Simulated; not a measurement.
The parent structure is GaSb in the zinc blende structure (space group F-43m, No. 216; a = 6.2141 Å). Axes: x, y, z lie along the cube axes.

Structures relaxed with PBE, PAW, 420 eV (spin-orbit coupling left out), earlier PAW set.

Base:

Simulated powder pattern, Cu Kα, λ = 1.54184 Å (kinematic, ideal powder, no thermal factors, no anomalous dispersion; the 8 strongest lines at most, above 2 %, up to 2θ = 90°):

```csv
2θ (°),I/Imax (%),hkl
24.82,100,(111)
41.08,74,(220)
48.59,48,(311)
59.50,12,(400)
65.47,19,(331)
74.86,24,(422)
80.28,14,(333)
89.14,7.8,(440)
```

One thing is altered: tensile biaxial strain of 2.37 % in the plane normal to [111], as in epitaxy on a mismatched substrate; the out-of-plane cell vector and the atoms relax.

After the change:

Simulated powder pattern, Cu Kα, λ = 1.54184 Å (kinematic, ideal powder, no thermal factors, no anomalous dispersion; the 8 strongest lines at most, above 2 %, up to 2θ = 90°):

| 2θ (°) | I/Imax (%) | hkl |
|---|---|---|
| 24.33 | 100 | (111) |
| 25.08 | 33 | (1 -1 1) |
| 40.09 | 51 | (220) |
| 41.06 | 48 | (202) |
| 47.45 | 16 | (131) |
| 47.88 | 34 | (311) |
| 58.73 | 16 | (400) |
| 73.50 | 16 | (422) |

The indices refer to the base's conventional cell; one index is shown for lines that coincide. The space group is now R3m (No. 160).

Stability against distortions was not tested. The final runs are not spin-polarised.
